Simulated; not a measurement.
# ZnS, response to strain

Base system: ZnS in the wurtzite structure (space group P6_3mc, No. 186; a = 3.806 Å, c = 6.245 Å). Axes: x lies along a and z along c of the hexagonal cell.

Strains are applied to the cell and any free atomic positions relax; under biaxial strain the out-of-plane vector relaxes too.

Calculations: DFT with r2SCAN, PAW potentials and a 500 eV plane-wave cutoff, no spin-orbit coupling.

Notes on the quantities. energy relative to the base: free energy F; electron mass: principal values.

| case | band gap | volume per atom | energy relative to the base | electron mass | largest internal atomic displacement |
|---|---|---|---|---|---|
| base | 2.78 eV | 19.59 Å³ | 0 meV/atom | 0.18, 0.21, 0.21 mₑ (at Γ) | – |
| biaxial strain +2.28 %, plane normal [001] | 2.63 eV | 20.22 Å³ | – | 0.19 mₑ (at Γ) | – |
| isotropic strain −2.71 % | 3.18 eV | 18.04 Å³ | +35 meV/atom | 0.19, 0.22, 0.22 mₑ (at Γ) | 0.002 Å |
| isotropic strain −2.62 % | 3.16 eV | 18.09 Å³ | +32 meV/atom | 0.19, 0.22, 0.22 mₑ (at Γ) | 0.001 Å |
| isotropic strain −1.24 % | [?] | 18.87 Å³ | [?] | 0.18, 0.21, 0.21 mₑ (at Γ) | [?] |
| tensor shear ε_yz = −0.98 % | 2.76 eV | 19.58 Å³ | +0.7 meV/atom | 0.18, 0.21, 0.21 mₑ (at Γ) | 0.006 Å |

### Question
What belongs in the blanks?

### Answer

- isotropic strain −1.24 %, band gap: 2.96 eV
- isotropic strain −1.24 %, energy relative to the base: +6.9 meV/atom
- isotropic strain −1.24 %, largest internal atomic displacement: 0.001 Å

Effective masses come from finite differences of ±0.01 Å⁻¹. One number stands for values within 4 % of each other. No phonon test of stability was made.
